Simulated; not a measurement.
## CdS: energy against volume

CdS (zinc blende, F-43m, 23.846 Å³/atom at rest, cube axes along x, y and z) under an equal strain ε along all three axes. LDA in a plane-wave DFT program (PAW, default set), 420 eV, 10×10×10 Γ-centred mesh, Fermi-Dirac smearing 0.05 eV; ions are relaxed within the symmetry of each cell.

Here V stands for volume and E for E less E0.

| volume (Å³/atom) | E less E0 (meV/atom) | pressure (GPa) |
|---|---|---|
| 22.443 | 19.60 | 4.74 |
| 22.789 | 10.83 | 3.42 |
| 23.138 | 4.72 | 2.20 |
| 23.490 | 1.16 | 1.06 |
| 23.846 | 0.00 | 0.00 |
| 24.205 | 1.12 | -0.98 |
| 24.568 | 4.40 | -1.90 |
| 24.935 | 9.72 | -2.74 |
| 25.305 | 16.98 | -3.53 |
| 26.057 | ? | ? |

Fit E of the 9 rows that show it with the third-order Birch-Murnaghan form, a cubic in V^(-2/3). With u = V^(-2/3) - 0.1208, the rows have u = 0.0048838, 0.0036084, 0.0023543, 0.0011209, -0.0000956, -0.0012921, -0.0024722, -0.0036361, -0.0047810. Least squares gives E = 0.011 + 150.1·u + 782195·u² + 1756318·u³. Residuals (row less fit): -0.005, 0.010, -0.003, -0.004, -0.004, 0.001, 0.006, -0.002, -0.001; standard error 0.007 (degrees of freedom: 5). Its minimum lies at u = -0.0000960, so V0 = (0.1207040)^(-3/2) = 23.85. There d²E/du² = 1563000 and d³E/du³ = 1.054e7, so B0 = (4/9) × 23.85^(-7/3) × 1563000 × 0.160218 = 68.0 GPa (the last factor turns the table's units into GPa).

Task: Predict the withheld E at V = 26.057 from the fit, and compare with the calculation.

Result: u = -0.0070241, so E = 0.011 + 150.1 × (-0.0070241) + 782195 × (-0.0070241)² + 1756318 × (-0.0070241)³ = 36.940 meV/atom. The calculation gives 36.89 meV/atom, 0.050 meV/atom below the prediction (0.1 % of the range of E in the table). The row lies outside the fitted rows, so this is an extrapolation. From the scatter of the fitted rows alone, a prediction at this place has a standard error of 0.027 meV/atom, so the miss is 1.9 times that.

Other structures, which can take over under pressure, weren't tried. CdS is here a metastable form; wurtzite is the usual one. Rows are the converged runs of the series near zero and its far end; series whose fitted rows scatter by over a few per cent of the range, as at a crossing or softening among them, aren't shown in this form.
